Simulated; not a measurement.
**Relaxation of the atoms of a (001) slab of SrBr3 (cut from a parent of space group no. 194; 8 atoms in the cell) at several settings**

```
SrBr3
1.0
    6.75188     0.00000     0.00000
   -3.37594     5.84730     0.00000
    0.00000     0.00000    15.01210
Sr Br
2 6
Direct
  0.66667   0.33333   0.39968
  0.33333   0.66667   0.60032
  0.34540   0.17270   0.60032
  0.65460   0.82730   0.39968
  0.17270   0.34540   0.39968
  0.82730   0.65460   0.60032
  0.82730   0.17270   0.60032
  0.17270   0.82730   0.39968
```

Base: PBE run with an electronic-structure code. Its settings: basis.ecutwfc = 420 eV; kpoints.mp_grid.grid = 4 4 1; hamiltonian.xc = pbe; hamiltonian.pseudopotentials = {kind: paw} (the program's default PAW files); scf.occupations.method = fermi_dirac; scf.occupations.width = 0.1 eV; efield.axis = 3; efield.dipole_correction = true.

Each line gives the change from the base single point and the result:

- atoms moved at random; relax: default → atoms; relax.f_tol: default → 0.005 eV/Å: largest force (vector length) 0.004 eV/Å; relaxation steps 13; free energy against the base single point -130.7 meV/atom.
- atoms moved at random; relax: default → atoms; relax.f_tol: default → 0.03 eV/Å: largest force (vector length) 0.003 eV/Å; relaxation steps 11; free energy against the base single point -130.7 meV/atom.
- relax: default → atoms: largest force (vector length) 0.003 eV/Å; relaxation steps 6; free energy against the base single point -99.0 meV/atom.

The last run starts from the symmetric positions, where symmetry holds the atoms back: its forces vanish, but it isn't the lowest structure. Moving the atoms at random first breaks the symmetry and lets the slab relax to a lower energy.

The starting cell comes from a database of computed structures (which also holds hypothetical and non-ambient phases and stackings), without a prior relaxation at this level. The slab is cut from that crystal, and its faces are unrelaxed in the base single point. Its lattice was rescaled in the plane by a random factor within 2.5 % of one. Spin polarisation is off, though cut faces can carry moments; the slab shows no gap.

Keys are those of the program.
